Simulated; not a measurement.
Input for Ru 8H (hchhhhhc) (a stacking that need not occur in nature):

Input:
```yaml
crystal:
  lattice:
    - [2.695341341, 0.0, 0.0]
    - [-1.34767067, 2.334234071, 0.000000019]
    - [0.0, 0.00000014, 17.60589611]
  atoms:
    - { symbol: Ru, position: [0.0, 0.0, 0.0] }
    - { symbol: Ru, position: [0.6666667, 1.3333333, 0.125] }
    - { symbol: Ru, position: [0.3333333, 0.6666667, 0.25] }
    - { symbol: Ru, position: [0.6666667, 1.3333333, 0.375] }
    - { symbol: Ru, position: [0.3333333, 0.6666667, 0.5] }
    - { symbol: Ru, position: [0.6666667, 1.3333333, 0.625] }
    - { symbol: Ru, position: [0.3333333, 0.6666667, 0.75] }
    - { symbol: Ru, position: [0.6666667, 1.3333333, 0.875] }
basis:
  ecutwfc: 420
  ecutrho_ratio: 4
  xc_grid: 2
kpoints:
  mp_grid: { grid: [27, 27, 6] }
hamiltonian:
  xc: pbe
  dispersion: none
  pseudopotentials: { kind: paw }
scf:
  n_extra_bands: 23
  occupations: { method: fermi_dirac, width: 0.1 }
output:
  forces: true
  stress: true
relax:
  f_tol: 0.01
  max_steps: 60
  cell: { stress_tol: 0.03 }
```

The numbers are results of PBE (plane waves to 420 eV, PAW), not measurements. Scalar-relativistic, without spin–orbit coupling; the runs are not spin-polarised. Its k-point mesh 27×27×6, Fermi–Dirac width 0.1 eV.

Question: What does the end of the output print (band table and long remarks left out, numbers rounded to eight decimals)?

Answer: 
```
SCF converged after 9 iterations
Free energy (F): -47029.336955 eV
Harris-Foulkes:  -47029.336955 eV  (|F-HF|=1.46e-11)
Internal energy: -47029.079296 eV  (E = F + TS)
E sigma→0 (E₀):  -47029.208126 eV
Entropy (-TS):   -0.257660 eV (-32.207 meV/atom)
Fermi energy:    23.056870 eV
--- Per-component energies (eV) ---
  E_band       = -478.216677
  E_kinetic    = 4110.412060
  E_local      = -10211.481058  (includes V_loc(G=0)·N_el)
  E_nonlocal   = 2743.817675
  E_hartree    = 3282.251113
  E_xc         = -1523.690272
  E_vxc        = -1912.884617  (∫ρ·V_xc dr)
  E_paw        = -27685.368515  (= ΣΔE_a)
  E_vpaw       = -1772.581460  (= ΣTr[D̂ρ^β])
  E_aug_tail   = -0.001504  (compensation charges beyond the density's cutoff)
  E_ewald      = -17745.018794
  E_smearing   = -0.257660  (= −TS)
  E_closure    = 0.000000  (closes the sum)
  Σ components = -47029.336955   (vs F -47029.336955, Δ=0.00e0)
--- Forces (eV/Å), atoms counted from 1 ---
  atom   1  Ru    0.00000000     0.00000000     0.00000000
  atom   2  Ru    0.00000000    0.00000000     0.00022225
  atom   3  Ru     0.00000000     0.00000000    -0.00213857
  atom   4  Ru    0.00000000    0.00000000     0.00136463
  atom   5  Ru     0.00000000    0.00000000    0.00000000
  atom   6  Ru    0.00000000     0.00000000    -0.00136463
  atom   7  Ru     0.00000000    0.00000000     0.00213857
  atom   8  Ru    0.00000000     0.00000000    -0.00022225
  max |Σ_I F_I| component: 2.02e-17 eV/Å
--- Stress (GPa, compression-positive) ---
       -0.019214       0.000000      0.000000
        0.000000      -0.019214      0.000000
       0.000000      0.000000       0.000667
  P = ⅓ Tr σ = -0.0126 GPa (-0.126 kbar)
--- Relaxed structure (5 steps of the walk, 5 accepted, 1 SCFs on fresh bases) ---
  F+E_penalty+E_count = -47029.33695537 eV   max|allowed force component| = 2.139e-3 eV/Å   (the final SCF, on the basis selected at the relaxed cell)
  cell:  # Å, volume = 110.4456 Å³
    - [2.71661334, 0.0, 0.0]
    - [-1.35830667, 2.35265617, 0.0]
    - [0.0, -1.62294932e-9, 17.28072856]
  atoms:
    - { symbol: Ru, position: [0.0, 0.0, 0.0] }
    - { symbol: Ru, position: [0.66666667, 1.33333333, 0.12506969] }
    - { symbol: Ru, position: [0.33333333, 0.66666667, 0.25241051] }
    - { symbol: Ru, position: [0.66666667, 1.33333333, 0.37517724] }
    - { symbol: Ru, position: [0.33333333, 0.66666667, 0.50000000] }
    - { symbol: Ru, position: [0.66666667, 1.33333333, 0.62482276] }
    - { symbol: Ru, position: [0.33333333, 0.66666667, 0.74758949] }
    - { symbol: Ru, position: [0.66666667, 1.33333333, 0.87493031] }
```

Cost: very roughly 7 core-minutes.
